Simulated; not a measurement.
# What pressure 30 GPa does to PbS

Take PbS in the rock salt structure (space group Fm-3m, No. 225; a = 6.009 Å) as the base.

Now apply this change: cell and atoms relaxed at a pressure of 30 GPa.

Level of theory: PBE, no SOC, earlier PAW set. Γ-centred 10×10×10 mesh, Fermi–Dirac width 0.05 eV.

* **Volume per atom**: 20.06 Å³ (base 27.12 Å³)
* **Lattice parameter a**: 5.435 Å (base 6.009 Å)
* **Shortest interatomic distance**: 2.717 Å (base 3.005 Å)
* **Enthalpy H = E + PV relative to the base's energy**: +4.27 eV/atom

Cost of the whole job for the changed cell (relaxation, final SCF and bands): around 8 core-seconds (rough).

Load acts through the strain it causes; cell and atoms are relaxed under it. Stability against distortions was not tested. No other phases were tried under pressure. Real PbS leaves the rock salt structure well below 30 GPa, so the compressed cell is hypothetical.
